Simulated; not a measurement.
Results of PBE-D4 (plane waves, PAW) for Ca2ZnN2 (I4/mmm, No. 139).

Run with plane-wave cutoff 500 eV, 16×16×16 k mesh, gaussian smearing 0.02 eV, scalar-relativistic PAW data made under PBE.

Computed at the level's own relaxed cell.

Task: Predict the volume per atom, lattice parameter a, c axis length and band gap.

Result: 
- volume per atom: 15.84 Å³/atom
- lattice parameter a: 3.558 Å
- c axis length: 12.513 Å
- band gap: 0.72 eV (on the SCF k mesh)

Measured, for comparison: band gap 1.6 eV (temperature not stated, no zero-point or thermal correction; as tabulated in Kumar and Gautam (2023), arXiv:2209.12458). Computed (rounded) less measured: band gap -0.88 eV.

Computed values are for the static lattice.

The program is an electronic-structure code.
